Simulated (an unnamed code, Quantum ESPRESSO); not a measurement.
A Quantum ESPRESSO input for a relaxation of cell and atoms of AlGa3N4 (P-43m, 8 atoms in the cell) (DFT, PBEsol, plane waves, GBRV 1.5 ultrasoft (PBESOL) pseudopotentials):

```fortran
&CONTROL
 calculation = 'vc-relax'
 prefix = 'pwscf'
 outdir = './tmp'
 pseudo_dir = './'
/
&SYSTEM
 ibrav = 1
 celldm(1) = 8.45026941
 nat = 8
 ntyp = 3
 ecutwfc = 50
 ecutrho = 250
 occupations = 'fixed'
 nbnd = 48
/
&ELECTRONS
 conv_thr = 1.0d-9
 mixing_beta = 0.3
/
&IONS
/
&CELL
/
ATOMIC_SPECIES
Al    26.9815  al_pbesol_v1.uspp.F.UPF
Ga    69.7230  ga_pbesol_v1.4.uspp.F.UPF
N     14.0070  n_pbesol_v1.2.uspp.F.UPF
ATOMIC_POSITIONS {bohr}
Al    0.00000000    0.00000000    0.00000000
Ga    4.22513471    4.22513471    0.00000000
Ga    0.00000000    4.22513471    4.22513471
Ga    4.22513471    0.00000000    4.22513471
N     6.38595310    6.38595310    2.06431632
N     6.38595310    2.06431632    6.38595310
N     2.06431632    2.06431632    2.06431632
N     2.06431632    6.38595310    6.38595310
K_POINTS {automatic}
6 6 6  0 0 0
```

Problem. Translate this input to the unnamed code.

Solution. One input that does it (others would too):

Unnamed-code input:
```yaml
# AlGa3N4
crystal:
  lattice:
    - [4.47169000, 0.00000000, 0.00000000]
    - [0.00000000, 4.47169000, 0.00000000]
    - [0.00000000, 0.00000000, 4.47169000]
  atoms:
    - { symbol: Al, position: [0.00000000, 0.00000000, 0.00000000] }
    - { symbol: Ga, position: [0.50000000, 0.50000000, 0.00000000] }
    - { symbol: Ga, position: [0.00000000, 0.50000000, 0.50000000] }
    - { symbol: Ga, position: [0.50000000, 0.00000000, 0.50000000] }
    - { symbol: N, position: [0.75571000, 0.75571000, 0.24429000] }
    - { symbol: N, position: [0.75571000, 0.24429000, 0.75571000] }
    - { symbol: N, position: [0.24429000, 0.24429000, 0.24429000] }
    - { symbol: N, position: [0.24429000, 0.75571000, 0.75571000] }
basis:
  ecutwfc: 420.0 eV
kpoints:
  mp_grid:
    grid: [6, 6, 6]
hamiltonian:
  xc: pbesol
  pseudopotentials:
    paw: { folder: ./paw }
    kind: paw
scf:
  occupations:
    method: fixed
relax:
  cell: {}
output:
  forces: true
  eigenvalues: true
  stress: true
```

Basis settings and potentials, where a program has them, do not carry over. This input uses DFT, PBEsol, plane waves, PAW files made with PBE.

The starting cell comes from a database of computed structures (which also holds hypothetical and non-ambient phases and stackings), without a prior relaxation at this level.
